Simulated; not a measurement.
Consider an 8-atom supercell of GaAs in the zinc blende structure (space group F-43m, No. 216; a = 5.6656 Å) at its relaxed geometry.

All numbers come from r2SCAN, PAW, 500 eV (no SOC), earlier PAW set.

Before the change:

| Quantity | Value |
|---|---|
| Pressure | 0.0 GPa |

The change: a neutral Ga interstitial (started at the tetrahedral site among four As atoms, 2.45 Å from each), atoms relaxed at fixed cell, starting from a slightly rattled geometry.

### Question
What does the calculation give for the final site of the added atom and pressure after the change?

### Answer
The final site of the added atom comes out as 4 As at 2.53 Å (tetrahedral); the pressure goes from zero to 11.1 GPa.

The cell is small, so the values are those of an ordered compound at a high defect concentration; dilute-limit values will differ. A case with no gap was solved on a k-mesh chosen for an insulator, which is coarse for it. Seeded moments were not kept for Ga interstitial (started 2.45 Å from the nearest host atom). The defect cell is spin-polarised and ends with 0.0 μB.
